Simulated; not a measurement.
The starting structures come from a database of crystals and need not be the phases stable at ambient conditions.

Given:

```
CELL_PARAMETERS angstrom
      6.08779     0.00000     0.00000
      0.00000     6.43770     0.00000
      0.00000     3.21885     1.85840
ATOMIC_POSITIONS crystal
  Hf 0.00000 0.00000 0.00000
  Se 0.26079 0.33333 0.00000
  Se 0.73921 0.66667 0.00000
```

The cell was relaxed by PBE-D3(BJ); by r2SCAN it stands under a pressure of 1.6 GPa.

Transport runs along the normal of the first two printed cell vectors, the (110) plane of the conventional cell.

No gap correction and no spin-orbit coupling; mid-gap is the computed energy nearest the middle.

### Question
Predict the band gap and the smallest decay constant κ at mid-gap from r2SCAN.

### Answer
Gap 0.58 eV on a 6×16×16 mesh; κ = 0.094 1/Å, at the zone centre.
